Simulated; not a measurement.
A 65-atom cell of Al interstitial in zinc-blende AlN, charge +3, off equilibrium (a step of a relaxation). Method: PBE, PAW (plane waves to 420 eV). 2×2×2 shifted k-points, no spin polarisation. The relaxation began from host sites, with small random moves. Other starts of this defect can end lower.

```
65
Lattice="8.806 0.000 0.000 0.000 0.000 -8.806 0.000 8.806 0.000" Properties=species:S:1:pos:R:3 pbc="T T T"
Al    -0.045     0.000    -0.040
Al     0.031     2.186    -2.251
Al     2.188     2.249     0.034
Al     2.255     0.019    -2.181
N      1.097     3.360    -1.086
N      1.106     1.109    -3.362
N      3.356     1.091    -1.125
N      3.282     3.346    -3.339
Al     0.059     4.395     0.006
Al    -0.008     6.605    -2.197
Al     2.204     6.610    -0.007
Al     2.236     4.439    -2.235
N      1.049     7.731    -1.118
N      1.068     5.463    -3.273
N      3.344     5.474    -1.131
N      3.295     7.678    -3.249
Al    -0.021     0.036    -4.359
Al     0.005     2.205    -6.611
Al     2.209     2.244    -4.444
Al     2.200    -0.006    -6.611
N      1.143     3.279    -5.540
N      1.117     1.158    -7.702
N      3.349     1.075    -5.478
N      3.349     3.337    -7.690
Al     0.052     4.399    -4.433
Al     0.005     6.605    -6.597
Al     2.209     6.607    -4.399
Al     2.199     4.395    -6.601
N      1.109     7.705    -5.499
N      1.100     5.503    -7.714
N      3.300     5.511    -5.510
N      3.302     7.714    -7.704
Al     4.413    -0.057    -0.015
Al     4.376     2.229    -2.156
Al     6.605     2.195    -0.006
Al     6.606    -0.001    -2.210
N      5.447     3.310    -1.083
N      5.553     1.131    -3.320
N      7.663     1.139    -1.081
N      7.692     3.359    -3.318
Al     4.448     4.364     0.010
Al     4.396     6.602    -2.206
Al     6.604     6.613    -0.002
Al     6.597     4.404    -2.207
N      5.498     7.705    -1.094
N      5.495     5.506    -3.300
N      7.708     5.496    -1.097
N      7.711     7.709    -3.309
Al     4.345     0.014    -4.410
Al     4.408     2.194    -6.605
Al     6.604     2.193    -4.403
Al     6.610    -0.007    -6.607
N      5.500     3.299    -5.511
N      5.498     1.107    -7.705
N      7.705     1.092    -5.507
N      7.705     3.311    -7.708
Al     4.448     4.365    -4.392
Al     4.412     6.607    -6.606
Al     6.600     6.608    -4.396
Al     6.606     4.411    -6.600
N      5.512     7.708    -5.507
N      5.512     5.505    -7.702
N      7.706     5.495    -5.500
N      7.714     7.709    -7.704
Al     2.167     2.195    -2.250
```

### Question
Which atoms (counted from 1) feel the largest forces, and how much energy is released by the end of this relaxation?

### Answer

| atom | Fx | Fy | Fz | size (eV/Å) |
|---|---|---|---|---|
| Al2 | -9.51 | 0.96 | 0.79 | 9.59 |
| Al4 | -0.79 | -8.30 | -0.08 | 8.34 |
| Al34 | 8.22 | 0.03 | -1.01 | 8.29 |
| Al19 | 0.62 | -0.65 | -7.52 | 7.57 |
| Al12 | -0.34 | 6.82 | 0.63 | 6.85 |
| Al3 | 0.76 | -0.10 | 6.04 | 6.09 |
Relaxation lowers the energy by 7.59 eV.
